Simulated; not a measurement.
Response to strain in TiC

The reference is TiC in the rock salt structure (space group Fm-3m, No. 225; a = 4.333 Å; relaxed with 0.1 eV smearing). Axes: x, y, z lie along the cube axes.

Strains are applied to the cell and any free atomic positions relax; under biaxial strain the out-of-plane vector relaxes too.

Computed with PBE/PAW, without spin-orbit coupling.

Candidates:
(a) biaxial strain −1.50 %, plane normal [001], relaxed out of plane
(b) biaxial strain +2.00 %, plane normal [001], relaxed out of plane
(c) biaxial strain +1.00 %, plane normal [001], relaxed out of plane

Notes on the quantities. in-plane stress: mean in-plane stress (compression positive).

### Question
Order them by in-plane stress, highest first.

### Answer
(a) biaxial strain −1.50 %, plane normal [001], relaxed out of plane (+9.4 GPa), (c) biaxial strain +1.00 %, plane normal [001], relaxed out of plane (-5.4 GPa), (b) biaxial strain +2.00 %, plane normal [001], relaxed out of plane (-10.2 GPa)

Whether these cells are dynamically stable was not tested. The final runs are not spin-polarised.
